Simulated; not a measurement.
Take C in the diamond structure (space group Fd-3m, No. 227; a = 3.572 Å) as the base. Axes: x, y, z lie along the cube axes.

Perturbation: uniaxial strain ε_yy = −5.05 %, all other strain components held at zero, atoms relaxed at fixed cell.

Levels (PAW, earlier PAW set): PBE (420 eV, without spin-orbit coupling); r2SCAN (500 eV, no SOC); HSE06 (420 eV, no spin-orbit coupling); PBE+SOC (420 eV, with spin-orbit coupling); HSE06+SOC (420 eV, noncollinear with spin-orbit coupling).

One geometry, relaxed with PBE, under each level:

The valence-band top lists the three highest levels at Γ (Kramers pairs under SOC), from the VBM.

| level | band gap | lowest conduction level above the VBM at special points | valence-band top at Γ | electron mass | hole mass | pressure |
|---|---|---|---|---|---|---|
| PBE | 2.89 eV | M 3.54 eV; S 4.28 eV; S₀ 4.28 eV; X 4.80 eV | 0.00, -0.76, -0.76 eV | 1.5 mₑ along k, 0.29 mₑ across (off the special points) | 0.58 mₑ along y, 0.25 mₑ across (at Γ) | 24.70 GPa |
| r2SCAN | 3.04 eV | M 3.74 eV; S 4.52 eV; S₀ 4.52 eV; X 5.06 eV | – | 1.4 mₑ along k, 0.27 mₑ across (off the special points) | 0.53 mₑ along y, 0.24 mₑ across (at Γ) | 20.62 GPa |
| HSE06 | [?] | [?] | – | – | – | – |
| PBE+SOC | 2.89 eV | M 3.54 eV; S 4.28 eV; S₀ 4.28 eV; X 4.80 eV | 0.00, -0.76, -0.77 eV | 1.5 mₑ along k, 0.29 mₑ across (off the special points) | 0.58 mₑ along y, 0.25 mₑ across (at Γ) | 24.69 GPa |
| HSE06+SOC | [?] | [?] | [?] | – | – | – |

**Question.** Give the withheld HSE06 and HSE06+SOC results.

**Answer.** 
- HSE06, band gap: 4.00 eV
- HSE06, lowest conduction level above the VBM at special points (X not listed): M 4.65 eV; S 5.44 eV; S₀ 5.44 eV
- HSE06+SOC, band gap: 4.00 eV
- HSE06+SOC, lowest conduction level above the VBM at special points (X not listed): M 4.65 eV; S 5.44 eV; S₀ 5.44 eV
- HSE06+SOC, valence-band top at Γ: 0.00, -0.80, -0.81 eV

Single points use the geometry relaxed with PBE. Their cutoffs differ, which shifts pressures a little. The hybrid gap comes from the SCF mesh plus the semilocal run's edge points and a few special points and is an upper bound. The spin-orbit shifts are approximate. Effective masses come from finite differences of ±0.01 Å⁻¹. Along k means along the line from Γ to the band edge. No phonon test of stability was made. k-point labels follow each cell's own Brillouin zone.
